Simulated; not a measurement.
Base system: PtS2 in the CdI2 type structure (space group P-3m1, No. 164; a = 3.5836 Å, c = 4.6568 Å; layered, stacked along the Cartesian z axis). Axes: x lies along a and z along c of the hexagonal cell.

Computed with PBE-D3(BJ) (PAW, no spin-orbit coupling).

For the base:

The pressure comes out as 0.0 GPa and the shortest interatomic distance is 2.395 Å. The band gap is zero.

It is then changed as follows: uniaxial strain ε_zz = −1.00 %, all other strain components held at zero, atoms relaxed at fixed cell.

Problem. What does the calculation give for the largest internal atomic displacement after the change?

Solution. The largest internal atomic displacement amounts to 0.010 Å.

Problem. Predict the new pressure.

Solution. The pressure (mean of the normal stresses, compression positive) goes from zero to 0.4 GPa.

Problem. What happens to the energy relative to the base?

Solution. The energy hardly moves.

Problem. What does the calculation give for the shortest interatomic distance after the change?

Solution. The shortest interatomic distance hardly moves (2.394 Å, against 2.395 Å before).

Problem. Predict the new band gap.

Solution. The band gap stays zero.

With Pt present, leaving out spin-orbit coupling can change the band edges. Stability against distortions was not tested. All final runs are without spin polarisation. A zero or small gap of PtS2 can be the functional's error rather than a property of the material: PBE-D3(BJ) puts the layers closer together here than measured, which favours band overlap.
